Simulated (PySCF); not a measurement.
PySCF 2.14.0, PBE/def2-svp, df: Hf(OH)3(Cp) ([OH][Hf+]([OH])[OH].c1cc[cH-]c1), 17 atoms. The geometry is a generated start, not checked to be a minimum at this level.

```
Quantity                                            Result
-------------------------  -------------------------------
task                                                energy
method                                                 pbe
basis                                             def2-svp
two-electron scheme                        density fitting
mol.max_memory                                     3000 MB
mf.max_cycle                                           100
mf.conv_tol                                1e-09 (default)
mf.grids.level                                 3 (default)
effective core potentials  those of the basis set, past Kr
basis functions                                        184
grid points                                         215096
```

```xyz
17

Hf     0.0118     0.8258     0.0173
O      0.0297     1.7695    -1.6061
H      0.6155     2.5314    -1.5340
O      1.4206     1.7368     0.8581
H      1.0868     2.4991     1.3443
O     -1.4092     1.7601     0.8120
H     -1.7029     2.4622     0.2206
C      0.0987    -1.3036     1.1895
C      1.1684    -1.3037     0.2609
C      0.6168    -1.2840    -1.0414
C     -0.7941    -1.2738    -0.9195
C     -1.1136    -1.2932     0.4588
H      0.1903    -1.4548     2.2569
H      2.2134    -1.4437     0.5029
H      1.1674    -1.4105    -1.9638
H     -1.4968    -1.3931    -1.7333
H     -2.1027    -1.4247     0.8768
```

Charge 0 and multiplicity 1 are set for this test and not shown to be the ground state.

With the defaults (mf.DIIS = CDIIS, mf.diis = true, mf.init_guess = minao, mf.level_shift = 0, mf.damp = 0, mf.diis_start_cycle = 1, mf.diis_space = 8, mf.diis_damp = 0) it converges in 15 Fock builds. One run each on 2 threads, 1 BLAS thread, with these changes:
- mf.level_shift = 0.1 Hartree
- mf.diis_damp = 0.3
- mf.init_guess = 1e
- mf.damp = 0.7, mf.diis_start_cycle = 8
- mf.DIIS = EDIIS
- mf.diis = false
- mf.diis_space = 3
- mf.diis = false, mf.damp = 0.7, mf.diis_start_cycle = 999
- mf.init_guess = atom

### Question
Name the settings that don't reach the solution of the defaults.

### Answer
No convergence: mf.DIIS = EDIIS; mf.diis = false (the run ends without SCF convergence in 100 cycles). The rest reach the solution of the defaults.

```
setting                                                    Fock builds             end
---------------------------------------------------------  -----------  --------------
mf.diis_damp = 0.3                                                  13   same solution
mf.level_shift = 0.1 Hartree                                        14   same solution
the defaults                                                        15   same solution
mf.init_guess = atom                                                15   same solution
mf.damp = 0.7, mf.diis_start_cycle = 8                              16   same solution
mf.init_guess = 1e                                                  24   same solution
mf.diis = false, mf.damp = 0.7, mf.diis_start_cycle = 999           26   same solution
mf.diis_space = 3                                                   33   same solution
mf.DIIS = EDIIS                                                    101  no convergence
mf.diis = false                                                    101  no convergence
```
